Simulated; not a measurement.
InP, response to strain

The reference is InP in the zinc blende structure (space group F-43m, No. 216; a = 5.878 Å). Axes: x, y, z lie along the cube axes.

Strains are applied to the cell and any free atomic positions relax.

Computed with PBEsol, no spin-orbit coupling.

```json
[
 {"uniaxial strain ε_zz (%)": "0", "band gap (eV)": "0.57"},
 {"uniaxial strain ε_zz (%)": "0.5", "band gap (eV)": "0.53"},
 {"uniaxial strain ε_zz (%)": "1", "band gap (eV)": "0.50"},
 {"uniaxial strain ε_zz (%)": "1.5", "band gap (eV)": "?"},
 {"uniaxial strain ε_zz (%)": "2", "band gap (eV)": "0.43"},
 {"uniaxial strain ε_zz (%)": "2.5", "band gap (eV)": "0.39"},
 {"uniaxial strain ε_zz (%)": "3", "band gap (eV)": "0.36"}
]
```

Task: Fit E_g = E₀ + Dε (ε in %) to the rows shown and predict the withheld row.

Result: Least squares on the printed values gives E₀ = 0.57 eV, D = -70.0 meV per % of strain (largest residual 0.00 eV); this predicts 0.46 eV, and the run gives 0.46 eV, in agreement.

No phonon test of stability was made.
